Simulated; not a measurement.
Effect of strain tensor (xx, yy, zz, yz, xz, xy) = (+0.92, −0.18, +0.27, −0.11, +0.03, −0.13) % on HfN

Take HfN in the rock salt structure (space group Fm-3m, No. 225; a = 4.5482 Å; relaxed with 0.1 eV smearing) as the base. Axes: x, y, z lie along the cube axes.

Perturbation: the symmetric strain tensor [0.0092 -0.0013 0.0003; -0.0013 -0.0018 -0.0010; 0.0003 -0.0010 0.0027], atoms relaxed at fixed cell.

Level of theory: PBE/PAW, scalar-relativistic without spin-orbit coupling. Γ-centred 22×22×22 mesh, Fermi–Dirac width 0.1 eV.

- Space group: P-1 (No. 2) (base Fm-3m (No. 225))
- Shortest interatomic distance: 2.270 Å (base 2.274 Å)
- Energy relative to the base (free energy F): +2.0 meV/atom
- Band gap: zero (base zero)
- Stress (xx, yy, zz, yz, xz, xy; compression positive): (-5.1, -0.3, -2.3, 0.2, -0.1, 0.3) GPa

Final structure:

```yaml
crystal:
  lattice:
    - [-0.00227, 2.26760, 2.27784]
    - [2.29569, -0.00534, 2.28091]
    - [2.29205, 2.26704, -0.00171]
  atoms:
    - { symbol: N, position: [0.00000, 0.00000, 0.00000] }
    - { symbol: Hf, position: [0.50000, 0.50000, 0.50000] }
```

Stability against distortions was not tested. All final runs are without spin polarisation. An odd electron count without spin: HfN.
